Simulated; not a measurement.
PbS (rock salt), {100} plane, cut in the gap of 3.00 Å between PbS and PbS layers, slip along 1/2<110>. One fault in a tilted periodic cell of 6 layers (18.026 Å high, held); atoms relax along the normal alone, which with the held height raises the peaks somewhat. Slip vector 4.249 Å long. k-points: Γ-centred 6×6×2 mesh; occupations: Fermi-Dirac, 0.050 eV; spin polarisation not allowed. No spin-orbit coupling.

### Question
Give the shape of the fault-energy line (peak, inner minima, steepest slope) at the level PBE.

### Answer

- highest fault energy on the line = 248 mJ/m² at 0.50 of the slip
- inner minima (faults that can rest on this line) = none on the points computed
- steepest rise (ideal shear stress of rigid slip, from neighbouring points) = 1.8 GPa
- pressure of the held cell at the peak = 0.28 GPa
(fraction of slip, γ (mJ/m²)): (0.000, 0); (0.083, 30); (0.167, 94); (0.250, 159); (0.333, 209); (0.417, 238); (0.500, 248); (0.583, 238); (0.667, 208); (0.750, 159); (0.833, 95); (0.917, 32)
